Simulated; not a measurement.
## tetragonal KNbO3 (0 0 1) on silicon (0 0 1) (film strained to the substrate, started from cuts of the bulks and a machine-learned relaxation; metallic at this level, with no gap by band count; slabs Si12 and K3Nb3O9, both on their formulas)

A periodic stack without vacuum, tetragonal KNbO3 (0 0 1) on silicon (0 0 1) (film strained to the substrate, started from cuts of the bulks and a machine-learned relaxation; metallic at this level, with no gap by band count; slabs Si12 and K3Nb3O9, both on their formulas): substrate slab Si12, film K3Nb3O9, surface cells [[1, 0], [1, 1]] and [[0, 1], [-1, 0]], film strained by -3.1 and -3.1 %, outermost planes Si/Si and KO/NbO as cut (the latter an NbO2 layer, its Nb and O at slightly different heights), which need not be the usual terminations.

The start was prepared with a machine-learned potential, and the result is one local minimum, with the in-plane cell held and forces under 0.04 eV/Å; the film can end far from its bulk form.

Methods: PBE (plane waves to 420 eV, PAW). Spin–orbit coupling is left out; PBE gaps are too small against experiment. Its k-point mesh 6×6×1, Fermi–Dirac width 0.05 eV.

| Quantity | Result |
|---|---|
| interface area | 15.0 Å² |
| period | 29.89 Å |
| heights between the nearest atoms of the two slabs at the two interfaces | 1.72 and 1.69 Å |
| K–Si contacts across the interfaces within 1.22 times the sum of covalent radii | 6, mean 3.34 Å |
| Nb–Si contacts across the interfaces within 1.22 times the sum of covalent radii | 2, mean 3.16 Å |
| O–Si contacts across the interfaces within 1.22 times the sum of covalent radii | 2, mean 1.78 Å |
| PBE gap of the stack on the mesh, by band count | none or nearly none, so that the stack is metallic at this level |
| two interfaces | unlike |
| Fermi level over the substrate's valence edge (PBE) | +0.23 eV |
| spin-polarised check at this geometry | falls back to no moment |

```yaml
crystal:
  lattice:
    - [3.86823, 0.00036, 0.04098]
    - [-0.00025, 3.86762, 0.06337]
    - [1.62785, 1.15390, 29.92829]
  atoms:
    - { symbol: Si, position: [0.86821, 0.09594, 0.08122] }
    - { symbol: Si, position: [0.38650, 0.88838, 0.04493] }
    - { symbol: Si, position: [0.32209, 0.54130, 0.17348] }
    - { symbol: Si, position: [0.84502, 0.57403, 0.12778] }
    - { symbol: Si, position: [0.77638, 0.00447, 0.26484] }
    - { symbol: Si, position: [0.29928, 0.02220, 0.21918] }
    - { symbol: Si, position: [0.23069, 0.46433, 0.35623] }
    - { symbol: Si, position: [0.75359, 0.48506, 0.31054] }
    - { symbol: Si, position: [0.68494, 0.93311, 0.44777] }
    - { symbol: Si, position: [0.20790, 0.94461, 0.40194] }
    - { symbol: Si, position: [0.14198, 0.22261, 0.53420] }
    - { symbol: Si, position: [0.66204, 0.41380, 0.49407] }
    - { symbol: K, position: [0.61256, 0.76090, 0.59244] }
    - { symbol: Nb, position: [0.07955, 0.24466, 0.65845] }
    - { symbol: O, position: [0.07833, 0.74599, 0.66075] }
    - { symbol: O, position: [0.57532, 0.24310, 0.66678] }
    - { symbol: O, position: [0.11296, 0.28197, 0.59165] }
    - { symbol: K, position: [0.54356, 0.71716, 0.73039] }
    - { symbol: Nb, position: [0.00920, 0.18851, 0.79899] }
    - { symbol: O, position: [0.00283, 0.68299, 0.81178] }
    - { symbol: O, position: [0.50206, 0.18244, 0.81322] }
    - { symbol: O, position: [0.03999, 0.21554, 0.73755] }
    - { symbol: K, position: [0.46831, 0.65385, 0.88074] }
    - { symbol: Nb, position: [0.92631, 0.11662, 0.96512] }
    - { symbol: O, position: [0.92224, 0.61080, 0.97369] }
    - { symbol: O, position: [0.41485, 0.08477, 0.98828] }
    - { symbol: O, position: [0.95634, 0.14238, 0.90483] }
```
